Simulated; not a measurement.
A relaxation of the atoms of GeTe (R3m, 2 atoms in the cell) with the unnamed code.

Level of theory: PBE, PAW files (plane waves; the unnamed code).

The change in words: one atom moved by 0.15 angstrom; relax: default → atoms; relax.f_tol: default → 0.2 eV/Å. Reference geometry:
```yaml
crystal:
  lattice:
    - [2.10078, 1.21288, 3.69006]
    - [-2.10078, 1.21288, 3.69006]
    - [0.00000, -2.42577, 3.69006]
  atoms:
    - { symbol: Ge, position: [0.99223, 0.99223, 0.99223] }
    - { symbol: Te, position: [0.52878, 0.52878, 0.52878] }
```

Reference input (self-consistent single point, DFT, PBE, plane waves, PAW files): basis.ecutwfc = 420 eV; kpoints.mp_grid.grid = 7 7 7; hamiltonian.xc = pbe; hamiltonian.pseudopotentials = {kind: paw} (the program's default PAW files); scf.occupations.method = fixed. This run's input differs from it in these lines:

```diff
@@ -6,3 +6,3 @@
   atoms:
-    - { symbol: Ge, position_ang: [0.000000, -0.000001, 10.984177] }
+    - { symbol: Ge, position_ang: [-0.000000, -0.000001, 11.134178] }
     - { symbol: Te, position_ang: [-0.000000, -0.000001, 5.853663] }
@@ -21,2 +21,4 @@
     method: fixed
+relax:
+  f_tol: 0.2
 output:
```

Output, abridged:

```
   [... SCF lines of the steps left out ...]
relax step   1: F+E_penalty+E_count = -11275.21418299 eV  Δ(F+E_penalty+E_count) = +0.000e0 eV  max|allowed force component| = 3.014e-1 eV/Å  Δτ_max = 0.0000 Å  (5 SCF iters, dr2 threshold 1.00e-4 eV, accepted)
relax step   2: F+E_penalty+E_count = -11275.23333406 eV  Δ(F+E_penalty+E_count) = -1.915e-2 eV  max|allowed force component| = 5.186e-2 eV/Å  Δτ_max = 0.0497 Å  (6 SCF iters, accepted)
the relaxation is at rest under the 6 symmetry operations that the run kept from its start: a minimum is not shown …
Free energy (F): -11275.233334 eV
Internal energy: -11275.233334 eV  (E = F + TS)
E sigma→0 (E₀):  -11275.233334 eV
Fermi energy:    8.562845 eV
--- Forces (eV/Å), atoms counted from 1 ---
  atom   1  Ge     0.00000000     0.00000000    -0.05185756
  atom   2  Te    -0.00000000    -0.00000000     0.05186875
--- Stress (GPa, compression-positive) ---
        0.302819      -0.000000       0.000000
        0.000000       0.302819       0.000000
       -0.000000       0.000000      -0.490739
  P = ⅓ Tr σ = 0.0383 GPa (0.383 kbar)
  The stress holds the Pulay correction. Without it, at fixed plane waves, as pw.x and ABINIT print it: P = 0.0149 GPa
--- Relaxed structure (2 steps of the walk, 2 accepted, 0 SCFs on fresh bases) ---
  F+E_penalty+E_count = -11275.23333406 eV   max|allowed force component| = 5.186e-2 eV/Å
  atoms:
    - { symbol: Ge, position: [1.0012873580600057, 1.0012873580600057, 1.0012873580600055] }
    - { symbol: Te, position: [0.5332696758198044, 0.5332696758198044, 0.5332696758198047] }
```

The run converged. 

Summary of the result:
Free energy E − TS (on the zero of these files): -11275.2333 eV
Top of the valence band (on the code's own zero): 8.56 eV
Gap on the k-point mesh: 0.72 eV
Pressure: 0.04 GPa
Largest force (vector length): 0.052 eV/Å
Relaxation steps: 2

The starting cell comes from a database of computed structures (which also holds hypothetical and non-ambient phases and stackings), without a prior relaxation at this level. Its lattice was rescaled by up to half a per cent. For this run, on top of that: one atom moved by 0.15 angstrom. Spin-orbit coupling is off. The relaxation keeps the symmetry of its start, so its end need not be a minimum. The unnamed code's pressure includes its estimate of the finite-basis (Pulay) stress.

Keys are those of the unnamed code.
